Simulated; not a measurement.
Start of a relaxation of (Au,Pt) alloy cell AuPt7 (face-centred cubic start), prepared with a machine-learned potential:

```yaml
crystal:
  lattice:
    - [-0.00007, -0.00034, 8.00528]
    - [8.00545, -0.00193, -0.00007]
    - [-0.00193, 8.00879, -0.00034]
  atoms:
    - { symbol: Pt, position: [0.99984, 0.49535, 0.00012] }
    - { symbol: Pt, position: [0.00304, 0.74697, 0.25537] }
    - { symbol: Au, position: [0.24980, 0.75073, 0.00002] }
    - { symbol: Pt, position: [0.00291, 0.00468, 0.99679] }
    - { symbol: Pt, position: [0.00214, 0.25100, 0.25027] }
    - { symbol: Pt, position: [0.99974, 0.49855, 0.50044] }
    - { symbol: Pt, position: [0.99969, 0.75030, 0.74582] }
    - { symbol: Pt, position: [0.24802, 0.24930, 0.00006] }
    - { symbol: Pt, position: [0.24773, 0.49724, 0.25483] }
    - { symbol: Pt, position: [0.24905, 0.75033, 0.50116] }
    - { symbol: Au, position: [0.50048, 0.49899, 0.99983] }
    - { symbol: Pt, position: [0.49691, 0.74927, 0.26010] }
    - { symbol: Au, position: [0.75047, 0.75032, 0.99983] }
    - { symbol: Pt, position: [0.00174, 0.00044, 0.50181] }
    - { symbol: Pt, position: [0.00000, 0.24972, 0.74902] }
    - { symbol: Pt, position: [0.24945, 0.00178, 0.25133] }
    - { symbol: Pt, position: [0.24974, 0.24921, 0.49986] }
    - { symbol: Pt, position: [0.24737, 0.49766, 0.74588] }
    - { symbol: Pt, position: [0.49722, 0.00665, 0.99633] }
    - { symbol: Pt, position: [0.49750, 0.25022, 0.25243] }
    - { symbol: Pt, position: [0.50026, 0.49863, 0.50120] }
    - { symbol: Pt, position: [0.50045, 0.75325, 0.74187] }
    - { symbol: Pt, position: [0.75221, 0.25054, 0.99730] }
    - { symbol: Pt, position: [0.75241, 0.49684, 0.25455] }
    - { symbol: Pt, position: [0.75086, 0.74790, 0.50205] }
    - { symbol: Pt, position: [0.24977, 0.00243, 0.74804] }
    - { symbol: Pt, position: [0.49792, 0.00142, 0.50178] }
    - { symbol: Pt, position: [0.50018, 0.24892, 0.74711] }
    - { symbol: Au, position: [0.74994, 0.00023, 0.24959] }
    - { symbol: Pt, position: [0.75006, 0.25093, 0.50145] }
    - { symbol: Pt, position: [0.75271, 0.49813, 0.74609] }
    - { symbol: Pt, position: [0.75041, 0.00208, 0.74766] }
```

Level of theory: PBE (plane waves to 420 eV, PAW). Spin–orbit coupling is left out. Its k-point mesh 5×5×5, Fermi–Dirac width 0.05 eV.

Held fixed: nothing of the cell; free forces relaxed under 0.03 eV/Å.

Task: What does it relax into, and how much energy is released?

Result: The energy falls by 0.040 eV, and the end has space group P1.

```yaml
crystal:
  lattice:
    - [-0.00035, -0.00017, 7.98197]
    - [7.99123, -0.00502, -0.00035]
    - [-0.00502, 7.98145, -0.00017]
  atoms:
    - { symbol: Pt, position: [0.99978, 0.49698, 0.99991] }
    - { symbol: Pt, position: [0.00252, 0.74798, 0.25383] }
    - { symbol: Au, position: [0.25008, 0.74959, 0.99941] }
    - { symbol: Pt, position: [0.00251, 0.00181, 0.99797] }
    - { symbol: Pt, position: [0.00157, 0.25100, 0.24902] }
    - { symbol: Pt, position: [0.99946, 0.49889, 0.50029] }
    - { symbol: Pt, position: [0.99990, 0.74995, 0.74670] }
    - { symbol: Pt, position: [0.24932, 0.25015, 0.99955] }
    - { symbol: Pt, position: [0.24842, 0.49802, 0.25408] }
    - { symbol: Pt, position: [0.24914, 0.75022, 0.50089] }
    - { symbol: Au, position: [0.50018, 0.49978, 0.99981] }
    - { symbol: Pt, position: [0.49719, 0.74989, 0.25760] }
    - { symbol: Au, position: [0.74998, 0.75017, 0.00001] }
    - { symbol: Pt, position: [0.00166, 0.00056, 0.50158] }
    - { symbol: Pt, position: [0.99952, 0.24985, 0.75060] }
    - { symbol: Pt, position: [0.24967, 0.00173, 0.25081] }
    - { symbol: Pt, position: [0.24936, 0.24946, 0.50020] }
    - { symbol: Pt, position: [0.24804, 0.49782, 0.74576] }
    - { symbol: Pt, position: [0.49753, 0.00403, 0.99791] }
    - { symbol: Pt, position: [0.49826, 0.25013, 0.25177] }
    - { symbol: Pt, position: [0.50055, 0.49887, 0.50046] }
    - { symbol: Pt, position: [0.50024, 0.75193, 0.74315] }
    - { symbol: Pt, position: [0.75078, 0.25067, 0.99859] }
    - { symbol: Pt, position: [0.75177, 0.49800, 0.25396] }
    - { symbol: Pt, position: [0.75077, 0.74917, 0.50124] }
    - { symbol: Pt, position: [0.24977, 0.00193, 0.74889] }
    - { symbol: Pt, position: [0.49846, 0.00133, 0.50132] }
    - { symbol: Pt, position: [0.50055, 0.24903, 0.74812] }
    - { symbol: Au, position: [0.75033, 0.00037, 0.24983] }
    - { symbol: Pt, position: [0.75061, 0.24996, 0.50082] }
    - { symbol: Pt, position: [0.75178, 0.49897, 0.74686] }
    - { symbol: Pt, position: [0.75032, 0.00174, 0.74907] }
```
